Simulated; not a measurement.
**Element substitutions in CoO**

Start from CoO in the zinc blende structure (space group F-43m, No. 216; a = 4.351 Å; ferromagnetic).

Each row replaces one element on all its sites; cell and atoms are relaxed.

Method: PBEsol, without spin-orbit coupling.

Candidates:
(a) O → Cl
(b) O → C
(c) Co → Ir

For the base:

```
Item                            Result
-----------------------------  -------
Shortest interatomic distance  1.884 Å
```

Order them by shortest interatomic distance, lowest first.

(b) O → C (1.826 Å), (c) Co → Ir (2.036 Å), (a) O → Cl (2.216 Å)

Swap products start from the parent's structure and symmetry; they can be hypothetical, and stability was not tested. Starting moments died away for O → C; a magnetic solution may still exist. No Hubbard U is applied, and the spin state is the run's own (CoCl ferromagnetic; CoO ferromagnetic; IrO without spin polarisation); the real compound may be an antiferromagnetic insulator. The base started in R3m and relaxed to F-43m at this level.
